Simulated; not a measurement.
Base system: InP in the zinc blende structure (space group F-43m, No. 216; a = 5.9070 Å).

The other end (x = 1) is InAs in the zinc blende structure (space group F-43m, No. 216): 28.50 Å³/atom, gap 0.08 eV.

Method: r2SCAN (PAW, no spin-orbit coupling).

It is then changed as follows: As replaces 75.0 % of the P, ordered in a cell of 8 atoms (starting symmetry Amm2) and fully relaxed.

Tabulated Pauling electronegativity and covalent radius: P 2.19, 1.07 Å; As 2.18, 1.19 Å.

Starting cell:

```xyz
8
Lattice="0.0000 -3.0300 -3.0300 -6.0599 3.0300 -3.0300 6.0599 3.0300 -3.0300" Properties=species:S:1:pos:R:3 pbc="T T T"
As    -1.5150     1.5150    -4.5449
As     1.5150     4.5449    -4.5449
P      1.5150     1.5150    -1.5150
As     4.5449     1.5150    -4.5449
In     0.0000     0.0000     0.0000
In    -3.0300     3.0300    -6.0599
In    -3.0300     0.0000    -3.0300
In     0.0000     3.0300    -3.0300
```

**Question.** How does this affect the mean first-shell distances and deviation of the volume from the linear?

**Answer.** The mean first-shell distances is P–In 2.586 Å (end compound 2.558 Å), As–In 2.636 Å (end compound 2.645 Å); the deviation of the volume from the linear (Vegard-type) interpolation amounts to -0.1 %.

These are small ordered cells, not random alloys; other orderings at the same x differ. Stability against distortions was not tested. A zero or small gap of In4As3P and InAs can be the functional's error rather than a property of the material.
